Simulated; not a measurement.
# BP, alloy series

Start from BP in the zinc blende structure (space group F-43m, No. 216; a = 4.537 Å).

The other end (x = 1) is AlP in the zinc blende structure (space group F-43m, No. 216): 20.56 Å³/atom, gap 1.93 eV.

Al replaces a fraction x of B; each row is one arrangement (x, atoms in the cell, starting space group or random), fully relaxed.

Computed with r2SCAN/PAW, no spin-orbit coupling.

Notes on the quantities. bowing parameter b of this ordering: Eg = [1−x] Eg[0] + x Eg[1] − b x [1−x].

| variant | volume per atom | electron mass | mixing energy | bowing parameter b of this ordering |
|---|---|---|---|---|
| base | 11.67 Å³ | 1.3 mₑ along k, 0.22 mₑ across (off the special points) | – | – |
| x(Al) = 0.25, 8 atoms, P-43m | 13.85 Å³ | 0.84 mₑ along k, 0.25 mₑ across (off the special points) | +0.272 eV/atom | 1.9 eV |
| x(Al) = 0.25, 8 atoms, I-42m | 13.72 Å³ | 1.2 mₑ along k, 0.24 mₑ across (off the special points) | +0.209 eV/atom | 2.1 eV |
| x(Al) = 0.5, 4 atoms, R3m | ___ | – | +0.317 eV/atom | 3.1 eV |
| x(Al) = 0.75, 8 atoms, I-42m | 18.05 Å³ | 0.77 mₑ along c, 0.26 mₑ across (at Γ) | +125 meV/atom | 2.1 eV |
| x(Al) = 0.75, 8 atoms, Pmm2 | ___ | 0.24 mₑ along a, 0.29 mₑ along b, 1.1 mₑ along c (at Γ) | +157 meV/atom | 2.7 eV |

Some entries are withheld; estimate them.


- x(Al) = 0.5, 4 atoms, R3m, volume per atom: 16.05 Å³
- x(Al) = 0.75, 8 atoms, Pmm2, volume per atom: 18.15 Å³

These are small ordered cells, not random alloys; other orderings at the same x differ. Masses are band curvatures over ±0.01 Å⁻¹ around the edge. Along k means along the line from Γ to the band edge. Whether these cells are dynamically stable was not tested. k-point labels follow each cell's own Brillouin zone.
